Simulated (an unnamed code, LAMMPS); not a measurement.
Σ65 (001) twist, annealed from start 1, in Si (diamond structure). Cell 31.18 × 31.18 × 29.50 Å, Si1326, 1326 atoms. Prepared with modified Tersoff potential of Kumagai et al. (Si.tersoff.mod) (LAMMPS): 40 ps at 1250 K, cooling over 40 ps and minimisation with the cell free along the normal, at the potential's lattice parameter; then scaled to the PBE one. 

Basis: localised support functions (accuracy medium) on a full density matrix. k-points: zone centre alone; occupations: Fermi-Dirac, 0.020 eV; spin polarisation not allowed. Scalar-relativistic, no spin-orbit coupling.

The relaxation was stopped after a set number of steps, with force components up to 0.260 eV/Å left.

Problem. What energy, gap and bonding does PBE, support functions at accuracy medium on the grid of 420 eV (unnamed code) give?

Solution. 
energy over the perfect crystal(s), per atom: 0.141 eV/atom
boundary energy (mean of two; the reference samples k-space alike but not identically): 1.54 J/m²
electronic character of the cell: no gap resolved at this smearing
coordination (neighbours within 2.819 Å): 3.0 % 3-fold, 94.7 % 4-fold, 2.3 % 5-fold
Si-Si bonds, mean ± spread: 2.385 ± 0.054 Å
bond angles, mean ± spread: 109.0° ± 9.6°
pressure: -0.73 GPa
